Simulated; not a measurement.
**Effect of pressure 2.1 GPa on MoSe2**

The parent structure is MoSe2 in the 2H-MoS2 type structure (space group P6_3/mmc, No. 194; a = 3.305 Å, c = 13.096 Å; layered, stacked along the Cartesian z axis).

One thing is altered: cell and atoms relaxed at a pressure of 2.1 GPa.

Level of theory: r2SCAN+rVV10 (plane waves to 500 eV, PAW, no spin-orbit coupling). k-mesh 11×11×3 (Γ-centred); smearing 0.05 eV (Fermi–Dirac).

Volume per atom: 19.78 Å³ (base 20.65 Å³)
Density: 7.10 g/cm³ (base 6.80 g/cm³)
Lattice parameter a: 3.283 Å (base 3.305 Å)
c/a ratio: 3.872 (base 3.962)
Shortest interatomic distance: 2.519 Å (base 2.528 Å)
Enthalpy H = E + PV relative to the base's energy: +0.26 eV/atom
Band gap: 0.84 eV (base 0.98 eV)
Gap character: indirect, Γ → k = (0.182, 0.182, 0) in the run's primitive reciprocal basis (base indirect, Γ → k = (0.182, 0.182, 0) in the run's primitive reciprocal basis)
Smallest direct gap: 1.53 eV (base 1.49 eV)
Mean gap deformation potential ΔEg/Δln V: +3.4 eV
Width of the top valence band: 1.49 eV (base 1.38 eV)
Hole mass: 1.4 mₑ along c, 0.70 mₑ across (at Γ) (base 1.2 mₑ along c, 0.83 mₑ across (at Γ))
Valence-band top at Γ (three highest levels, from the VBM): 0.00, -0.81, -1.21 eV (base 0.00, -0.98, -1.03 eV)

Final structure:

```yaml
crystal:
  lattice:
    - [3.28326, 0.00000, 0.00000]
    - [-1.64163, 2.84339, 0.00000]
    - [0.00000, 0.00000, 12.71379]
  atoms:
    - { symbol: Mo, position: [0.33333, 0.66667, 0.25000] }
    - { symbol: Mo, position: [0.66667, 0.33333, 0.75000] }
    - { symbol: Se, position: [0.33333, 0.66667, 0.61949] }
    - { symbol: Se, position: [0.66667, 0.33333, 0.11949] }
    - { symbol: Se, position: [0.66667, 0.33333, 0.38051] }
    - { symbol: Se, position: [0.33333, 0.66667, 0.88051] }
```

Load acts through the strain it causes; cell and atoms are relaxed under it. Masses are band curvatures over ±0.01 Å⁻¹ around the edge. Whether these cells are dynamically stable was not tested.

The program is a quantum-chemistry and plane-wave code.
